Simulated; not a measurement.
Consider a (110) superlattice of 7 layers of HgSe and 7 of CuI (both in the zinc blende type), in-plane lattice that of HgSe; the cell holds Hg7Se7Cu7I7.

The numbers are results of PBE (plane waves to 420 eV, PAW), not measurements. Scalar-relativistic, without spin–orbit coupling; with elements this heavy it can move edges by tenths of an eV. Its k-point mesh 7×5×1, Fermi–Dirac width 0.01 eV.

Task: Predict its period and gap.

Result: 
* **period**: 30.29 Å
* **in-plane lattice vector**: 4.428 Å
* **strain of bulk CuI held on this lattice, in plane and along the normal**: +2.99 and +2.91 %, then -2.26 %
* **PBE gap of the superlattice over the mesh and listed points off it**: under 0.05 eV, so closed or nearly so (bulk HgSe is itself a semimetal without a gap)
* **band offsets**: not given, since the middle of a layer isn't like its bulk (the averaged potential bends, or planes rumple or pair)
